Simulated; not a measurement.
This concerns the energy change from cell B to cell A (net 4 C taken out, other atoms rearranged). Reaction: cell B → cell A + 4 C (graphite). Negative: the products are lower in energy.

Cell A: a periodic cell of C (diamond, Fd-3m) with two planar defects parallel to (310), composition C76, 20.0 Å² in cross-section and 21.5 Å long, its in-plane vectors held at the host's; spin state with PBE: run without spin, k-point mesh 6×4×1.
```xyz
76
Lattice="3.5569 0.0000 0.0000 0.0000 5.6239 0.0000 0.0000 0.0000 21.5231" Properties=species:S:1:pos:R:3 pbc="T T T"
C      1.7931     2.6206     2.8406
C      0.8124     4.8492     1.1812
C      0.9143     1.4943     2.2983
C     -0.0689     5.3948     0.0158
C      3.5319     4.3062     2.2983
C      0.0024     0.9302     3.4088
C      2.6754     3.1890     1.6934
C      2.6530     5.4325     2.8406
C      2.6635     4.3091     5.0910
C      3.6337     2.0372     1.1812
C      3.5611     3.1801     4.5367
C      2.7600     0.9565     0.5872
C      2.6765     2.0602     3.9678
C      1.6861     3.7685     0.5872
C      1.7708     0.3770     1.6934
C      1.7696     4.8721     3.9678
C      1.7826     1.4971     5.0910
C      0.9582     2.5828     0.0158
C      0.8869     3.7422     3.4088
C      0.8851     0.3681     4.5367
C      1.8553     2.6398     8.4465
C      0.8746     4.8685     6.7871
C      0.8969     1.4880     7.9343
C      3.5481     5.4290     5.6598
C     -0.0077     4.3000     7.9343
C      3.4646     0.9085     9.0405
C      2.6927     3.1828     7.3293
C      2.5909     5.4517     8.4465
C      2.7366     4.9060    10.7774
C      0.0147     2.0566     6.7871
C      0.4446     2.9511    10.1946
C      2.6653     0.9349     6.2188
C      2.7367     2.0940     9.6119
C      1.7808     3.7469     6.2188
C      1.7534     0.3708     7.3293
C      1.7095     4.9060     9.6119
C      1.7095     2.0940    10.7774
C      0.8981     2.6170     5.6598
C      0.9816     3.7205     9.0405
C      0.4446     0.1392    10.1946
C      0.8746     2.0563    13.6021
C      1.8553     5.4516    11.9427
C      1.7534     3.1826    13.0599
C      2.6927     0.3706    13.0599
C      2.6653     3.7466    14.1704
C     -0.0077     1.4879    12.4549
C      3.5715     4.8683    13.6021
C      0.0042     0.3678    15.8526
C      2.5909     2.6396    11.9427
C      2.6635     1.4968    15.2982
C      3.4646     3.7204    11.3488
C      3.5480     2.6167    14.7294
C      0.9816     0.9084    11.3488
C      0.8969     4.2998    12.4549
C      0.8981     5.4287    14.7294
C      0.8851     3.1798    15.8526
C      1.7808     0.9346    14.1704
C      1.7826     4.3087    15.2982
C      0.8124     2.0371    19.2080
C      1.7931     5.4323    17.5487
C      1.7707     3.1888    18.6959
C      2.6765     4.8718    16.4214
C      2.6754     0.3769    18.6959
C      2.7600     3.7684    19.8020
C      3.5319     1.4940    18.0909
C      0.0768     4.8491    19.2080
C      2.6530     2.6203    17.5487
C      2.2231     1.7257    20.9562
C      0.0024     3.7419    16.9804
C     -0.0690     2.5829    20.3734
C      0.8869     0.9300    16.9804
C      0.9142     4.3060    18.0909
C      0.9582     5.3948    20.3734
C      1.7696     2.0599    16.4214
C      1.6861     0.9564    19.8020
C      2.2230     4.5377    20.9562
```

Cell B: a periodic cell of C (diamond, Fd-3m) with two planar defects parallel to (310), composition C80, 20.0 Å² in cross-section and 22.7 Å long, its in-plane vectors held at the host's; spin state with PBE: run without spin, k-point mesh 6×4×1.
```
C
1.0
    3.55689     0.00000     0.00000
    0.00000     5.62394     0.00000
    0.00000     0.00000    22.65037
C
80
Direct
  0.50386   0.53332   0.13796
  0.22843   0.92974   0.06466
  0.25683   0.33320   0.11398
  0.98062   0.02683   0.01321
  0.99317   0.83320   0.11398
  0.00060   0.23291   0.16300
  0.75222   0.63446   0.08730
  0.74614   0.03332   0.13796
  0.74985   0.83328   0.23748
  0.02157   0.42974   0.06466
  0.00069   0.63303   0.21269
  0.77587   0.23758   0.03844
  0.75193   0.43372   0.18777
  0.47413   0.73758   0.03844
  0.49778   0.13446   0.08730
  0.49807   0.93372   0.18777
  0.50015   0.33328   0.23748
  0.26938   0.52683   0.01321
  0.24940   0.73291   0.16300
  0.24931   0.13303   0.21269
  0.49779   0.53215   0.38766
  0.24939   0.93367   0.31196
  0.25684   0.33339   0.36098
  0.00069   0.03355   0.26226
  0.99316   0.83339   0.36098
  0.02156   0.23687   0.41030
  0.74614   0.63327   0.33700
  0.75221   0.03215   0.38766
  0.62499   0.79226   0.48748
  0.00061   0.43367   0.31196
  0.98064   0.63983   0.46175
  0.75194   0.23286   0.28719
  0.77590   0.42906   0.43652
  0.49806   0.73286   0.28719
  0.50386   0.13327   0.33700
  0.47410   0.92906   0.43652
  0.62501   0.29226   0.48748
  0.24931   0.53355   0.26226
  0.22844   0.73687   0.41030
  0.26936   0.13983   0.46175
  0.74614   0.13335   0.63796
  0.02157   0.73692   0.56466
  0.99317   0.33347   0.61398
  0.26938   0.63983   0.51321
  0.25683   0.83347   0.61398
  0.24940   0.43376   0.66300
  0.49778   0.03221   0.58730
  0.50386   0.63335   0.63796
  0.50015   0.83338   0.73748
  0.22843   0.23692   0.56466
  0.24931   0.03364   0.71269
  0.47413   0.42909   0.53844
  0.49807   0.23295   0.68777
  0.77587   0.92909   0.53844
  0.75222   0.53221   0.58730
  0.75193   0.73295   0.68777
  0.74985   0.33338   0.73748
  0.98062   0.13983   0.51321
  0.00060   0.93376   0.66300
  0.00069   0.53364   0.71269
  0.75221   0.13452   0.88766
  0.00061   0.73299   0.81196
  0.99316   0.33327   0.86098
  0.24931   0.63312   0.76226
  0.25684   0.83327   0.86098
  0.22844   0.42979   0.91030
  0.50386   0.03340   0.83700
  0.49779   0.63452   0.88766
  0.62501   0.87441   0.98748
  0.24939   0.23299   0.81196
  0.26936   0.02684   0.96175
  0.49806   0.43381   0.78719
  0.47410   0.23761   0.93652
  0.75194   0.93381   0.78719
  0.74614   0.53340   0.83700
  0.77590   0.73761   0.93652
  0.62499   0.37441   0.98748
  0.00069   0.13312   0.76226
  0.02156   0.92979   0.91030
  0.98064   0.52684   0.96175
```

Reference: C (graphite, P6₃/mmc), 4 atoms in the cell, k-point mesh 18×18×6 on the run's own vectors. Conventional cell: a = b = 2.4650 Å, c = 6.7419 Å, α = β = 90.00°, γ = 120.00°.

Plane-wave PAW calculations with the program, its default PAW set, cutoff 500 eV for r2SCAN and 420 eV for the PBE+D3(BJ) relaxations. The structures are at rest with PBE+D3(BJ), within the held lattices; other levels are single points on them. Neutral cells; Fermi-Dirac smearing of at most 0.05 eV in the solids, energies taken to zero width. Graphite's lattice and the host's, which sets the in-plane vectors of cells A and B, are those relaxed with PBE+D3(BJ); the lengths of cells A and B were held fixed, not relaxed at this level. At other levels the solids can be strained, which adds to the spread. Larger cells are relaxed from a start prepared with the learned potential CHGNet, on a coarser mesh till forces fall under 0.03 eV/Å, which some starts already meet. A dispersion term (D3(BJ), or D4 for r2SCAN) was computed beside these levels and is taken off wherever the name lacks it. Nuclei at rest; no vibrational terms. No structure search was made; lower ones may exist. Values are for these cell sizes. Cell A has symmetry Pccn within 0.02 Å and got no random move, so less symmetric positions, which may lie lower, weren't tried. Cell B has symmetry Pcca within 0.02 Å and got no random move, so less symmetric positions, which may lie lower, weren't tried.

What is the computed value (r2SCAN)?

-0.45 eV, for cell B → cell A + 4 C (graphite).

List the value at the remaining levels and say how far they part.


```json
[
 {"Method": "r2SCAN+D4", "value (eV)": "-0.39", "less r2SCAN": "0.06"}
]
```

The levels shown span 0.06 eV, from r2SCAN (-0.45) to r2SCAN+D4 (-0.39).
